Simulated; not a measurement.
The reference is MgS in the rock salt structure (space group Fm-3m, No. 225; a = 5.203 Å).

Level of theory: r2SCAN (PAW, no SOC).

For the base:

| Quantity | Value |
|---|---|
| Band gap | 3.46 eV |
| Electron mass | 0.53 mₑ along k, 0.31 mₑ across (at X) |
| Volume per atom | 17.61 Å³ |

Perturbation: every Mg is replaced by Ca, then cell and atoms are relaxed.

Tabulated Pauling electronegativity and covalent radius: Mg 1.31, 1.41 Å; Ca 1.00, 1.76 Å.

Question: Predict the new band gap.

Answer: The band gap falls by 0.66 eV to 2.80 eV.

Question: Estimate the effect on the electron mass.

Answer: The electron mass changes from 0.53 mₑ along k, 0.31 mₑ across (at X) to 1.4 mₑ along k, 0.31 mₑ across (at X).

Question: What happens to the volume per atom?

Answer: The volume per atom increases by 5.49 Å³ to 23.10 Å³.

Effective masses come from finite differences of ±0.01 Å⁻¹. Along k means along the line from Γ to the band edge. Whether these cells are dynamically stable was not tested.
